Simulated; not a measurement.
The starting structures come from a database of crystals and need not be the phases stable at ambient conditions.

**Evanescent states of YN (P6_3/mmc, not sure to be the ambient phase, 4 atoms a cell, 17.4 Å³ an atom, -2 GPa at this level) along the normal of (100)**

Method: r2SCAN (plane waves, PAW).

The gap is the functional's own. No spin-orbit coupling. Mid-gap values are interpolated on the energy grid.

Energies count from the valence-band top; κ is the least over a 8×6 mesh across the current.

| E (eV) | κ (1/Å) | where |
|---|---|---|
| 0.04 | 0.096 | Γ |
| 0.10 | 0.163 | Γ |
| 0.17 | 0.207 | Γ |
| 0.24 | 0.240 | Γ |
| 0.32 | (withheld) | Γ |
| 0.39 | (withheld) | Γ |
| 0.46 | (withheld) | off Γ |
| 0.53 | (withheld) | off Γ |
| 0.59 | (withheld) | off Γ |
| 0.67 | (withheld) | off Γ |
| 0.73 | (withheld) | off Γ |
| 0.81 | (withheld) | off Γ |
| 0.88 | 0.194 | off Γ |
| 0.94 | 0.169 | off Γ |
| 1.01 | 0.138 | off Γ |
| 1.08 | 0.097 | off Γ |

Problem. Complete the blanks.

Solution. 
- 0.32, κ (1/Å): 0.268
- 0.39, κ (1/Å): 0.291
- 0.46, κ (1/Å): 0.294
- 0.53, κ (1/Å): 0.281
- 0.59, κ (1/Å): 0.267
- 0.67, κ (1/Å): 0.252
- 0.73, κ (1/Å): 0.235
- 0.81, κ (1/Å): 0.216
